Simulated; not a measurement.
Band offsets of ZnS less AlAs at a (10-10) junction, both in the wurtzite type (AlAs and ZnS held in this type, which need not be the stable form) on the lattice of ZnS, plain interfaces, from a 4/4 superlattice relaxed at PBE. Every level ran on that geometry; hybrids on coarser meshes.

Levels used, each named beside its values: PBE (plane waves to 420 eV, PAW); HSE06 (plane waves to 420 eV, PAW). Geometries and values that name no level are of the first. Scalar-relativistic, without spin–orbit coupling; PBE gaps are too small against experiment. Its k-point mesh 6×4×1, Fermi–Dirac width 0.01 eV. HSE06 ran on meshes of its own (5×3×3, 5×3×1); its edges and gaps are taken over the mesh and over extra points off it, mostly where PBE has its edges.

```
level                     valence offset (eV)  conduction offset (eV)  alignment
------------------------  -------------------  ----------------------  ---------
PBE                                     -1.26                       –          –
HSE06 edges, PBE line-up                  [?]                     [?]          –
HSE06                                     [?]                     [?]          –
```

Question: Some entries are withheld; supply them.

Answer: 
- HSE06 edges, PBE line-up, valence offset (eV): -1.57
- HSE06 edges, PBE line-up, conduction offset (eV): +0.04
- HSE06, valence offset (eV): -1.60
- HSE06, conduction offset (eV): +0.01

Against the last row, PBE's valence offset differs by +0.34 eV (PBE less that row).
